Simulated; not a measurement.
Symmetric slabs, relaxed from ideal cuts in 1x1 cells, of elemental solids: surface energy (J/m²) by functional, in the program (plane waves, PAW). All structures are PBE's; the other columns are single points with references at the same level. No spin-orbit coupling, Hubbard U or dispersion.

```
system                                                PBE   LDA  PBEsol  RPBE  r2SCAN
---------------------------------------------------  ----  ----  ------  ----  ------
hcp Zr (31-43), ideal cut with outer spacing 0.12 Å  1.69  1.89    1.85  1.58    1.83
hcp Ti (30-32), ideal cut with outer spacing 0.80 Å  1.98  2.20    2.15  1.86    2.18
beta tin (321), ideal cut with outer spacing 0.37 Å  0.42  0.61    0.55  0.31    0.48
hcp Ti (31-41), ideal cut with outer spacing 0.12 Å  2.00  2.26    2.19  1.86    2.18
fcc Sr (320), ideal cut with outer spacing 0.84 Å    0.42  0.47     [?]  0.38    0.46
bcc Nb (311), ideal cut with outer spacing 0.50 Å    2.41  2.75    2.67  2.24    2.55
hcp Sc (31-42), ideal cut with outer spacing 0.25 Å  1.30  1.47    1.41  1.20    1.39
fcc La (310), ideal cut with outer spacing 0.84 Å    0.83  0.98    0.93  0.74    0.85
bcc Na (322), ideal cut with outer spacing 0.51 Å    0.24  0.27    0.26  0.22    0.27
fcc Pt (331), ideal cut with outer spacing 0.91 Å    1.74  2.35    2.16   [?]    1.94
hcp Re (20-23), ideal cut with outer spacing 0.16 Å  3.42  3.93    3.81  3.21     [?]
hcp Os (31-43), ideal cut with outer spacing 0.10 Å  3.80   [?]     [?]   [?]    4.08
```

Question: Fill in the missing entries.

Answer: 
- fcc Sr (320), ideal cut with outer spacing 0.84 Å, PBEsol: 0.46
- fcc Pt (331), ideal cut with outer spacing 0.91 Å, RPBE: 1.48
- hcp Re (20-23), ideal cut with outer spacing 0.16 Å, r2SCAN: 3.64
- hcp Os (31-43), ideal cut with outer spacing 0.10 Å, LDA: 4.40
- hcp Os (31-43), ideal cut with outer spacing 0.10 Å, PBEsol: 4.26
- hcp Os (31-43), ideal cut with outer spacing 0.10 Å, RPBE: 3.56

The rows are a random draw from the class, without slabs that broke up, higher cuts of a face and adsorbates that left their site. Mean shift from PBE over these rows: LDA 0.28 J/m² (from 0.03 to 0.61, 12 rows); PBEsol 0.21 J/m² (from 0.02 to 0.46, 12 rows); RPBE -0.14 J/m² (from -0.26 to -0.02, 12 rows); r2SCAN 0.13 J/m² (from 0.02 to 0.28, 12 rows).

The program is a quantum-chemistry and plane-wave code.
